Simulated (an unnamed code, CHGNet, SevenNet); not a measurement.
# WS2 (R3m, No. 160, 3 atoms in the cell; start mp-9813; a measured phase of this formula has another space group): lattice parameter c by level of theory

No measured value is used here.

| level (code) | value (Å) |
|---|---|
| CHGNet 0.3.0 | 26.459 |
| CHGNet-r²SCAN | 19.986 |
| SevenNet-0 | 23.411 |
| LDA (unnamed code) | ? |
| PBEsol (unnamed code) | 19.135 |

**Question.** Fill in the missing entries.

**Answer.** 
- LDA (unnamed code), value (Å): 18.181

The crystal itself was run without spin with LDA, PBEsol; a magnetic state was not tried in these runs. Density-functional levels without +SOC have no spin–orbit coupling. WS2 is layered, and c mostly follows the van der Waals gap between the layers; no dispersion correction was added in the LDA and PBEsol runs. CHGNet 0.3.0, SevenNet-0: the layers keep their structure but move far apart, as can be expected of potentials trained on PBE data, which bind such layers too weakly. CHGNet 0.3.0: the cell moved over 20 % in volume from its start. CHGNet 0.3.0, CHGNet-r²SCAN, SevenNet-0, LDA, PBEsol: the relaxation could not lower the start's symmetry, so the cell can be a saddle point above a distorted one. The unnamed code's density-functional and Hartree–Fock values are scalar-relativistic unless marked +SOC, with PAW data made under PBE.

Machine-learned potentials (CHGNet 0.3.0, CHGNet-r²SCAN, SevenNet-0) are trained on DFT data: a solid inside that data is no test of them.

A start named mp-… is a Materials Project structure, which need not be a measured phase.
